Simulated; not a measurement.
Consider NiO in the rock salt structure (space group Fm-3m, No. 225; a = 4.189 Å; ferromagnetic).

It is then changed as follows: a hydrostatic pressure of 0.9 GPa.

Method: r2SCAN, no spin-orbit coupling.

Base, band edges from the VBM (valence, conduction): X -1.16, 1.29; W -1.16, 1.70; L 0.00, 3.56; Γ -2.14, 0.82; K -1.00, 1.93; U -1.00, 1.93 eV.

### Question
Give the band edges at the high-symmetry points of the new zone, measured from its valence-band maximum.

### Answer
```csv
point,valence edge (eV),conduction edge (eV)
Γ,-2.16,0.81
X,-1.16,1.28
U,-1.01,1.92
K,-1.01,1.92
L,0.00,3.56
W,-1.16,1.69
```

The gap is 0.81 eV, indirect, L → Γ.

Load acts through the strain it causes; cell and atoms are relaxed under it. No phonon test of stability was made. No Hubbard U is applied and the magnetic state is the run's own (NiO ferromagnetic); other magnetic orders, which need larger cells, were not tried and can change the gap. Where the two band edges lie in opposite spin channels, the gap is a spin-flip gap. In its common phase, real NiO is an antiferromagnetic insulator at low temperature.
